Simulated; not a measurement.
Data:

```
KNbO3
1.0
    3.99118     0.01415     0.01415
    0.01415     3.99118     0.01415
    0.01415     0.01415     3.99118
K Nb O
1 1 3
Cartesian
  0.00000   0.00000   0.00000
  2.00974   2.00974   2.00974
  0.01415   2.00267   2.00267
  2.00267   0.01415   2.00267
  2.00267   2.00267   0.01415
```

These are PBEsol with spin-orbit coupling, rigid bands (plane waves, PAW) values and carry that method's errors. Condition of this run: uniaxial stress along [111] of -2 GPa (compression positive) (the target of the relaxation). How the cell was made: cell and atoms relaxed with PBEsol, then loaded as said. This is the paraelectric cubic perovskite, slightly strained, with Nb held at the centre of its octahedron by symmetry; at 300 K real KNbO3 is ferroelectric, with Nb off centre.

### Question
Predict the hole conductivity mass (n e² τ/σ) at 300 K, by direction if it differs.

### Answer
2.0 mₑ.

### Question
What conductivity effective mass do dilute electrons have at 300 K?

### Answer
0.47 mₑ.

### Question
And the band gap?

### Answer
1.47 eV at this level; semilocal functionals usually fall short of the measured gap.

Rigid bands, one relaxation time for all states, no polarons.
